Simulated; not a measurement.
BeS (model structure, from the rocksalt type, Fm-3m, No. 225), treated with HSE06 form with 50 % exact exchange (plane waves, PAW).

Run with plane-wave cutoff 460 eV, 10×10×10 k mesh, Fermi–Dirac smearing 0.01 eV, scalar-relativistic PAW data made under PBE.

Cell (relaxed with PBEsol):

```cif
data_Be4S4
_chemical_formula_sum 'S4 Be4'
_space_group_name_H-M_alt 'Fm-3m'
_space_group_IT_number 225
_space_group_name_Hall '-F 4 2 3'
_cell_length_a 4.58983
_cell_length_b 4.58983
_cell_length_c 4.58983
_cell_angle_alpha 90.000
_cell_angle_beta 90.000
_cell_angle_gamma 90.000
loop_
_atom_site_label
_atom_site_type_symbol
_atom_site_symmetry_multiplicity
_atom_site_Wyckoff_symbol
_atom_site_fract_x
_atom_site_fract_y
_atom_site_fract_z
_atom_site_occupancy
S1 S 4 a 0.00000 0.00000 0.00000 1
Be1 Be 4 b 0.50000 0.50000 0.50000 1
```
(The calculation used a cell of 2 atoms; values per cell refer to that cell.)

Give the computed band gap, smallest direct gap on the k points sampled and direct gap at Γ.


- band gap = 2.60 eV (indirect)
- smallest direct gap on the k points sampled = 6.50 eV
- direct gap at Γ = 8.37 eV

Note: the cell keeps the symmetry of its start, so it can be a saddle point.

It cost very roughly 2.2 core-minutes of CPU time.

A model structure was made by putting elements into a prototype or built by hand; it is no filed structure, need not be a known phase, and can be a saddle point held by its symmetry.
